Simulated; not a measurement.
A structure of wurtzite GaN strained to anatase TiO2 (strained as in a stack) off equilibrium:

```yaml
crystal:
  lattice:
    - [3.13209, 0.05269, 0.00000]
    - [-1.52042, 2.73882, 0.00000]
    - [0.00000, 0.00000, 5.28867]
  atoms:
    - { symbol: Ga, position: [0.66667, 0.33333, 0.49963] }
    - { symbol: Ga, position: [0.33333, 0.66667, 0.99963] }
    - { symbol: N, position: [0.66667, 0.33333, 0.87637] }
    - { symbol: N, position: [0.33333, 0.66667, 0.37637] }
```

Level of theory: PBE (plane waves to 420 eV, PAW). No spin–orbit coupling. Its k-point mesh 10×10×5, Fermi–Dirac width 0.01 eV.

### Question
What forces act on the atoms (eV/Å, in the order given), and what is the pressure?

### Answer
```tsv
atom	Fx	Fy	Fz
Ga1	0.319	-0.184	0.266
Ga2	-0.319	0.184	0.266
N3	0.363	-0.210	-0.266
N4	-0.363	0.210	-0.266
```

Pressure: 5.29 GPa.
